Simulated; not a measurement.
Worked sum: formation energy of BaO2 (I4/mmm) from the elements

Subject: the formation energy of BaO2 (I4/mmm) from the elements. Reaction: Ba (bcc) + O2 (gas) → BaO2 (I4/mmm). A negative value means that the right-hand side lies lower. The value is per atom of the solid.

BaO2 (I4/mmm), 3 atoms in the cell. Conventional cell: a = b = 3.8352 Å, c = 6.9244 Å, α = β = γ = 90.00°.

Method: PAW, neutral cells at 0 K with nuclei at rest, on structures from PBE. The program runs with its default PAW set. Other levels take these structures. The lattices are those relaxed with PBE, so at other levels the solids can be strained, which adds to the spread. A dispersion term (D3(BJ), or D4 for r2SCAN) was computed beside these levels and is taken off wherever the name lacks it. The runs are scalar-relativistic, without spin-orbit coupling.

Total energies of the cells in eV, at zero smearing width. They compare only within one column; the weights balance every element.

| cell | atoms | weight | PBE | PBEsol |
|---|---|---|---|---|
| BaO2 (I4/mmm) | 3 | +1 | -7085.12283 | -6985.09380 |
| Ba (bcc) | 1 | −1 | -5949.53911 | -5862.59705 |
| O2 (gas) | 2 | −1 | -1129.93688 | -1116.56354 |

PBE: (-7085.12283) − (-5949.53911) − (-1129.93688) = -5.647 eV; dividing by 3 atoms gives -1.88 eV/atom.

PBEsol: (-6985.09380) − (-5862.59705) − (-1116.56354) = -5.933 eV; dividing by 3 atoms gives -1.98 eV/atom.

What follows from the PBE value: A formula unit of BaO2 has 3 atoms, so it forms with -1.8823 × 3 = -5.647 eV, or -544.9 kJ/mol at 96.485 kJ/mol per eV.
